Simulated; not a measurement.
Results of LDA (PAW) for CsCl-type PdIn.

Settings: plane-wave cutoff 520 eV, 20×20×20 k mesh, Fermi–Dirac smearing of a width set by the program, scalar-relativistic PAW data made under PBE.

Computed at the level's own relaxed cell.

```
CELL_PARAMETERS angstrom
      3.21434     0.00000     0.00000
      0.00000     3.21434     0.00000
      0.00000     0.00000     3.21434
ATOMIC_POSITIONS crystal
  In 0.50000 0.50000 0.50000
  Pd 0.00000 0.00000 0.00000
```

Q: Give the elastic tensor (Voigt notation, GPa, ions relaxed, in the Cartesian axes of the cell as printed).

A: 
```
  171.6   140.0   140.0     0.0     0.0     0.0
  140.0   171.6   140.0     0.0     0.0     0.0
  140.0   140.0   171.6     0.0     0.0     0.0
    0.0     0.0     0.0    60.0     0.0     0.0
    0.0     0.0     0.0     0.0    60.0     0.0
    0.0     0.0     0.0     0.0     0.0    60.0
```

The computed numbers hold no vibrational or temperature effects.
